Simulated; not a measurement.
A geometry from early in the relaxation of H on the 1x1 (111) surface of fcc Pt, one in a 1x1 cell, started at the site 'bridge Pt-Pt (span 2.8 Å)'.

```yaml
crystal:
  lattice:
    - [2.80721, 0.00000, 0.00000]
    - [-1.40361, 2.43112, 0.00000]
    - [0.00000, 0.00000, 26.00000]
  atoms:
    - { symbol: Pt, position: [0.33333, 0.66667, 0.36788] }
    - { symbol: Pt, position: [0.66667, 0.33333, 0.45642] }
    - { symbol: Pt, position: [0.00750, 0.00375, 0.54399] }
    - { symbol: Pt, position: [0.32794, 0.66397, 0.63678] }
    - { symbol: H, position: [0.34020, 0.17010, 0.67725] }
```

Set-up: 5 atoms, 6.9 Å thick at the start under the adsorbate (thin: gaps and levels are the slab's own); mesh 12x12x1; 0.1 eV smearing; dipole correction on; one frame; held to the start's symmetry, so lower structures may exist; no spin, no spin-orbit, no U, no dispersion correction.

### Question
Which of the free atoms feel forces over three tenths of the largest in PBE, and what are they? Held atoms (counted from 1): 1, 2.

### Answer


| atom | Fx (eV/Å) | Fy | Fz |
|---|---|---|---|
| Pt3 | 0.02 | 0.01 | 0.29 |
| Pt4 | -0.05 | -0.03 | -0.21 |
